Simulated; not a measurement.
A self-consistent single point of the (001) slab of Ba2HfS4 (cut from a parent of space group no. 139; 14 atoms in the cell) with the unnamed code.

Level of theory: PBEsol, default PAW files made with PBE (plane waves; the unnamed code).

```yaml
crystal:
  lattice:
    - [4.96202, 0.00000, 0.00000]
    - [0.00000, 4.96202, 0.00000]
    - [0.00000, 0.00000, 27.08169]
  atoms:
    - { symbol: Ba, position: [0.00000, 0.00000, 0.26973] }
    - { symbol: Ba, position: [0.50000, 0.50000, 0.73028] }
    - { symbol: Hf, position: [0.00000, 0.00000, 0.64678] }
    - { symbol: S, position: [0.00000, 0.50000, 0.64678] }
    - { symbol: S, position: [0.50000, 0.00000, 0.64678] }
    - { symbol: S, position: [0.50000, 0.50000, 0.25848] }
    - { symbol: S, position: [0.00000, 0.00000, 0.74152] }
    - { symbol: Ba, position: [0.50000, 0.50000, 0.56329] }
    - { symbol: Ba, position: [0.00000, 0.00000, 0.43671] }
    - { symbol: Hf, position: [0.50000, 0.50000, 0.35322] }
    - { symbol: S, position: [0.50000, 0.00000, 0.35322] }
    - { symbol: S, position: [0.00000, 0.50000, 0.35322] }
    - { symbol: S, position: [0.00000, 0.00000, 0.55205] }
    - { symbol: S, position: [0.50000, 0.50000, 0.44795] }
```

Reference input (self-consistent single point, DFT, PBEsol, plane waves, default PAW files made with PBE): basis.ecutwfc = 420 eV; kpoints.mp_grid.grid = 3 3 1; hamiltonian.xc = pbesol; hamiltonian.pseudopotentials = {kind: paw} (the program's default PAW files); scf.occupations.method = fermi_dirac; scf.occupations.width = 0.05 eV. This run's input differs from it in these lines:

Unnamed-code input:
```diff
@@ -22,3 +22,3 @@
 basis:
-  ecutwfc: 420.0 eV
+  ecutwfc: 250.0 eV
 kpoints:
```

Output, abridged:

```
SCF iter   1: F=—  HF=-61749.460413 eV  |F-HF|=—  |Δ(HF+E_count)|=         —  Δρ=5.06e-3  dr2=1.77e-1  ethr=1.77e-3  ⟨swp⟩=8.7  Hψ=1060  notcnv=0
all-band conjugate gradients solve this SCF's bands
preconditioner: auto → Resta (q_TF=auto, 2.103 Å⁻¹)
SCF iter   2: F=—  HF=-61748.933608 eV  |F-HF|=—  |Δ(HF+E_count)|=   5.27e-1  Δρ=2.34e-3  dr2=4.52e-2  ethr=1.26e-4  ⟨swp⟩=2.0  Hψ=519  notcnv=0  defer=24
   [... lines left out ...]
SCF iter   6: F=—  HF=-61748.884732 eV  |F-HF|=—  |Δ(HF+E_count)|=   3.39e-5  Δρ=3.82e-5  dr2=1.82e-5  ethr=2.80e-7  ⟨swp⟩=2.0  Hψ=438  notcnv=0  defer=24
SCF iter   7: F=—  HF=-61748.883939 eV  |F-HF|=—  |Δ(HF+E_count)|=   7.93e-4  Δρ=1.79e-5  dr2=3.79e-6  ethr=1.30e-8  ⟨swp⟩=2.0  Hψ=462  notcnv=0  defer=24
SCF iter   8: F=—  HF=-61748.883940 eV  |F-HF|=—  |Δ(HF+E_count)|=   9.69e-7  Δρ=5.44e-6  dr2=2.14e-7  ethr=2.70e-9  ⟨swp⟩=2.0  Hψ=438  notcnv=0  defer=24
SCF iter   9: F=-61748.883940 eV  HF=-61748.883940 eV  |F-HF|=7.97e-9  |Δ(HF+E_count)|=   2.36e-7  Δρ=1.26e-6  dr2=1.94e-8  ethr=7.14e-11  ⟨swp⟩=13.7  Hψ=1129  notcnv=0
SCF 1 converged in 9 iterations: F = -61748.883940 eV  dr2 = 1.94e-8
Free energy (F): -61748.883940 eV
Internal energy: -61748.883740 eV  (E = F + TS)
E sigma→0 (E₀):  -61748.883840 eV
Entropy (-TS):   -0.000201 eV (-0.014 meV/atom)
Fermi energy:    2.925286 eV
--- Forces (eV/Å), atoms counted from 1 ---
  atom   1  Ba     0.00000000     0.00000000     0.57252919
  atom   2  Ba     0.00000000     0.00000000    -0.57252919
  atom   3  Hf     0.00000000     0.00000000     0.28496708
  atom   4  S      0.00000000     0.00000000     0.03638113
  atom   5  S      0.00000000     0.00000000     0.03638113
  atom   6  S      0.00000000     0.00000000     0.14575686
  atom   7  S      0.00000000     0.00000000    -0.14575686
  atom   8  Ba     0.00000000     0.00000000     0.01175832
   [... lines left out ...]
  atom  14  S      0.00000000     0.00000000     0.09232213
--- Stress (GPa, compression-positive) ---
       -2.016238       0.000000       0.000000
        0.000000      -2.016238       0.000000
        0.000000       0.000000      -1.546076
  P = ⅓ Tr σ = -1.8595 GPa (-18.595 kbar)
  The stress holds the Pulay correction. Without it, at fixed plane waves, as pw.x and ABINIT print it: P = -6.2523 GPa
```

The run converged in 9 iterations. Against the reference run the free energy goes up by 210 meV/atom, the largest force moves little (0.576 to 0.573 eV/Å) and the gap on the mesh moves little (0.849 to 0.843 eV).

The starting cell comes from a database of computed structures (which also holds hypothetical and non-ambient phases and stackings), without a prior relaxation at this level. The slab is cut from that crystal, and its faces are unrelaxed. Its lattice was rescaled by up to half a per cent. Spin-orbit coupling is off. Spin polarisation is off, though cut faces can carry moments; a gap of a slab can lie between surface states. The cutoff lies below the one recommended for these files.
